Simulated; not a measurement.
**PbTe (within 0.1 Å of P6₃/mmc, No. 194, 8 atoms in the cell; start mp-2517816; hypothetical NiAs-type structure, not the rock-salt ground state)**

These are r²SCAN (plane waves, PAW) values and carry that method's errors.

Settings: plane-wave cutoff 560 eV, 4×8×4 k mesh (along the axes of the cell as run), Fermi–Dirac smearing 0.01 eV, scalar-relativistic PAW data made under PBE.

Cell (relaxed at this level):

```cif
data_Pb4Te4
_chemical_formula_sum 'Te4 Pb4'
_space_group_name_H-M_alt 'P 1'
_space_group_IT_number 1
_cell_length_a 7.92801
_cell_length_b 4.54292
_cell_length_c 7.86927
_cell_angle_alpha 90.000
_cell_angle_beta 90.000
_cell_angle_gamma 90.000
loop_
_space_group_symop_operation_xyz
  'x, y, z'
loop_
_atom_site_label
_atom_site_type_symbol
_atom_site_fract_x
_atom_site_fract_y
_atom_site_fract_z
_atom_site_occupancy
Te1 Te 0.25034 0.75000 0.08333 1
Te2 Te 0.74966 0.25000 0.91667 1
Te3 Te 0.24966 0.25000 0.58333 1
Te4 Te 0.75034 0.75000 0.41667 1
Pb1 Pb 0.00028 0.75000 0.74969 1
Pb2 Pb 0.99972 0.25000 0.25031 1
Pb3 Pb 0.49972 0.25000 0.24969 1
Pb4 Pb 0.50028 0.75000 0.75031 1
```

```yaml
band_gap: 0.41 eV (on the SCF k mesh)
bulk_modulus: 40.7 GPa
```

Note: the bulk modulus is −V dP/dV from two relaxed cells at ±2 % in volume.

Spin–orbit coupling is not included; with these elements it can move the gap by several tenths of an eV or more.

The computed numbers hold no vibrational or temperature effects.

Cost on a shared machine: around 10 core-minutes (rough).

A start named mp-… is a Materials Project structure, which need not be a measured phase.
